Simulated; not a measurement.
monoclinic HfO2 (0 0 1) on diamond (0 0 1), surface atoms of the substrate counted as paired (film strained to the substrate, started from cuts of the bulks and a machine-learned relaxation)

A periodic stack without vacuum, monoclinic HfO2 (0 0 1) on diamond (0 0 1), surface atoms of the substrate counted as paired (film strained to the substrate, started from cuts of the bulks and a machine-learned relaxation): substrate slab C64, film Hf10O24, surface cells [[2, 0], [2, 2]] and [[0, 1], [-1, 0]], film strained by -3.1 and -2.1 %, outermost planes C/C and O/O as cut, which need not be the usual terminations and can put a slab off its formula.

The start was prepared with a machine-learned potential, and the result is one local minimum, with the in-plane cell held and forces under 0.04 eV/Å; the film has left its monoclinic form for a fluorite-like one, with nearly flat oxygen planes and almost none of the monoclinic shear between its Hf layers.

Levels used, each named beside its values: PBE (plane waves to 420 eV, PAW). Geometries and values that name no level are of the first. Spin–orbit coupling is left out; PBE gaps are too small against experiment. Its k-point mesh 5×5×1, Fermi–Dirac width 0.05 eV.

interface area: 25.5 Å²
period: 28.66 Å
gaps between the outermost planes at the two interfaces: 1.31 and 1.30 Å
C–Hf contacts across the interfaces within 1.22 times the sum of covalent radii: 8, mean 3.04 Å
C–O contacts across the interfaces within 1.22 times the sum of covalent radii: 8, mean 1.39 Å
PBE gap of the stack on the mesh, by band count: 2.44 eV
Fermi level over the substrate's valence edge (PBE): +1.05 eV (the stack has a gap, so this only marks about the middle of that gap, where the smearing puts it, and is no pinned level)
spin-polarised check at this geometry: falls back to no moment
levels of the stack inside the substrate's PBE gap at the in-plane points (0, 0) and (0.5, 0) (of the film's bands or of the interfaces): 36

```
CELL_PARAMETERS angstrom
      5.05055    -0.00143    -0.06410
     -0.00160     5.04499    -0.24917
      0.23822     0.16152    28.68322
ATOMIC_POSITIONS crystal
  C  0.95278 0.83363 0.03392
  C  0.45273 0.83343 0.03392
  C  0.95338 0.33302 0.03454
  C  0.45345 0.33435 0.03454
  C  0.20140 0.74268 0.00510
  C  0.70136 0.90995 0.00515
  C  0.20248 0.40297 0.00572
  C  0.70254 0.24974 0.00567
  C  0.70522 0.09840 0.09656
  C  0.20529 0.09914 0.09781
  C  0.70529 0.59956 0.09781
  C  0.20521 0.59958 0.09656
  C  0.96534 0.09094 0.06600
  C  0.44358 0.09127 0.06593
  C  0.94358 0.59162 0.06593
  C  0.46534 0.59197 0.06600
  C  0.95682 0.86459 0.15948
  C  0.45682 0.86453 0.15948
  C  0.95678 0.36456 0.15948
  C  0.45679 0.36456 0.15948
  C  0.20606 0.85600 0.12834
  C  0.70606 0.85774 0.12834
  C  0.20600 0.35792 0.12830
  C  0.70600 0.35581 0.12830
  C  0.70834 0.12976 0.22175
  C  0.20834 0.12976 0.22181
  C  0.70834 0.63012 0.22181
  C  0.20834 0.63010 0.22176
  C  0.95796 0.12204 0.19063
  C  0.45718 0.12202 0.19063
  C  0.95718 0.62249 0.19063
  C  0.45796 0.62247 0.19063
  C  0.95988 0.89537 0.28433
  C  0.45988 0.89537 0.28433
  C  0.95987 0.39524 0.28384
  C  0.45987 0.39525 0.28384
  C  0.20911 0.88764 0.25309
  C  0.70911 0.88770 0.25309
  C  0.20910 0.38762 0.25278
  C  0.70911 0.38755 0.25278
  C  0.71143 0.16367 0.34640
  C  0.21141 0.16348 0.34639
  C  0.71142 0.65790 0.34639
  C  0.21139 0.65772 0.34640
  C  0.96065 0.15580 0.31525
  C  0.46064 0.15581 0.31525
  C  0.96063 0.65021 0.31524
  C  0.46065 0.65020 0.31524
  C  0.96287 0.92540 0.40582
  C  0.46289 0.92537 0.40575
  C  0.96303 0.42686 0.41179
  C  0.46302 0.42684 0.41168
  C  0.21206 0.91791 0.37583
  C  0.71222 0.91804 0.37583
  C  0.21212 0.41857 0.37937
  C  0.71233 0.41913 0.37937
  C  0.71319 0.10188 0.46890
  C  0.21524 0.10760 0.46861
  C  0.71364 0.77420 0.46861
  C  0.21567 0.78007 0.46889
  C  0.96335 0.16839 0.44020
  C  0.46387 0.16841 0.44016
  C  0.96410 0.69940 0.44019
  C  0.46359 0.69935 0.44016
  Hf 0.46653 0.46238 0.55544
  Hf 0.96679 0.96380 0.56115
  O  0.20889 0.69198 0.60160
  O  0.70906 0.75173 0.60343
  O  0.71660 0.69947 0.51472
  O  0.21560 0.71667 0.51534
  O  0.72687 0.25617 0.60156
  O  0.22671 0.19723 0.60335
  O  0.21457 0.20517 0.51471
  O  0.71557 0.18822 0.51535
  Hf 0.47134 0.50809 0.73709
  Hf 0.46912 0.98566 0.64710
  Hf 0.97165 0.00822 0.73702
  Hf 0.96898 0.48539 0.64733
  O  0.21658 0.72751 0.78110
  O  0.71833 0.81199 0.78250
  O  0.72813 0.70492 0.69350
  O  0.22561 0.78889 0.69171
  O  0.73049 0.31139 0.78081
  O  0.22877 0.22739 0.78218
  O  0.21358 0.28926 0.69334
  O  0.71593 0.20425 0.69156
  Hf 0.47166 0.55270 0.91572
  Hf 0.47313 0.03070 0.82708
  Hf 0.97175 0.05397 0.91559
  Hf 0.97302 0.53113 0.82671
  O  0.20700 0.79670 0.95824
  O  0.70690 0.83185 0.95842
  O  0.73521 0.76211 0.87223
  O  0.23418 0.82139 0.87149
  O  0.71081 0.31754 0.95941
  O  0.21062 0.31110 0.95963
  O  0.21403 0.32000 0.87191
  O  0.71472 0.26490 0.87117
```
